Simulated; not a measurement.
Consider a 16-atom cell of Ti(N,C) started in the rock salt structure, site fractions N 0.500, C 0.500, short-range order -0.33 among the nearest mixed sites of the first mixed sublattice (0 is random, a negative value favours unlike neighbours), space group P4/mmm at the end, an ordered arrangement that its symmetry holds. Its start:

```yaml
crystal:
  lattice:
    - [0.00000, 4.29233, 4.29233]
    - [4.28906, 0.00000, 4.29233]
    - [4.28906, 4.29233, 0.00000]
  atoms:
    - { symbol: Ti, position: [0.00000, 0.00000, 0.00000] }
    - { symbol: Ti, position: [0.00000, 0.00000, 0.50000] }
    - { symbol: Ti, position: [0.00000, 0.50000, 0.00000] }
    - { symbol: Ti, position: [0.00000, 0.50000, 0.50000] }
    - { symbol: Ti, position: [0.50000, 0.00000, 0.00000] }
    - { symbol: Ti, position: [0.50000, 0.00000, 0.50000] }
    - { symbol: Ti, position: [0.50000, 0.50000, 0.00000] }
    - { symbol: Ti, position: [0.50000, 0.50000, 0.50000] }
    - { symbol: N, position: [0.25000, 0.25000, 0.25000] }
    - { symbol: C, position: [0.25000, 0.25000, 0.75000] }
    - { symbol: C, position: [0.25000, 0.75000, 0.25000] }
    - { symbol: N, position: [0.25000, 0.75000, 0.75000] }
    - { symbol: N, position: [0.75000, 0.25000, 0.25000] }
    - { symbol: C, position: [0.75000, 0.25000, 0.75000] }
    - { symbol: C, position: [0.75000, 0.75000, 0.25000] }
    - { symbol: N, position: [0.75000, 0.75000, 0.75000] }
```

All values below come from PBE (plane waves to 420 eV, PAW). No spin–orbit coupling; the runs are not spin-polarised. Its k-point mesh 5×5×5, Fermi–Dirac width 0.05 eV.

Task: Predict the alloy's volume and bond lengths.

Result: The volume per atom is 9.85 Å³ and the C–Ti bonds (within 1.22 times the sum of covalent radii) comes out as 2.144 Å on average, from 2.143 to 2.144 (24). The N–Ti bonds (within 1.22 times the sum of covalent radii) is 2.144 Å on average, from 2.143 to 2.144 (24).
